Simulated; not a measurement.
# Defect calculation: Zr_Si in alpha quartz

These are PBE, PAW (plane waves to 420 eV) values and carry that method's errors. Cell: 72 sites, 2×2×2; final energies on a 2×2×2 Γ-centred mesh. Site at the start: the Si site. Energies of charged states are corrected for periodic images (point charge plus alignment at distant sites). Dielectric constants: PBE linear response of the host. Host gap at this level: 5.68 eV. These values are not converged in cell size to better than tenths of an eV. Levels are measured in PBE's own, too narrow, gap. Spin–orbit coupling is left out. Each state is the lowest found from its start.

Formation energies E_f are given with the Fermi level at the valence-band maximum. Chemical conditions: O-rich (Δμ(Si) = -8.33 eV, Δμ(Zr) = -10.26 eV, bounded by monoclinic ZrO2; only phases computed here count, gases as isolated molecules at 0 K); Si-rich (Δμ(Si) = 0.00 eV, Δμ(Zr) = -2.00 eV, bounded by ZrSi2 (Cmcm); only phases computed here count, gases as isolated molecules at 0 K). Reference phases: Si: silicon, Zr: hcp Zr.

| charge | moment (μB) | point group | largest move off a lattice site (Å) | image correction with alignment (eV) | E_f, O-rich (eV) | E_f, Si-rich (eV) |
|---|---|---|---|---|---|---|
| +1* | 0.9 | – | 0.46 | – | – | – |
| 0 | not spin-polarised | C2 | 0.46 | 0.00 | 1.23 | 1.29 |
| −1* | fractional | – | 0.66 | – | – | – |

* At this level the carrier isn't localised at the defect: at charge +1 holes occupy the valence band; at charge −1 electrons occupy the conduction band. Such a state is shallow or no state of the defect, and this cell gives it no level.

Point groups are those of the whole cell at tolerances of 0.03 and 0.1 Å ("near" where only the looser one holds); none is given for unsettled states.

Flagged in the runs: a doubtful potential alignment, a host whose relaxation on this sampling wasn't shown to rest, a strain field that reaches the edge of the cell.

All states together cost very roughly 2.8 core-hours.
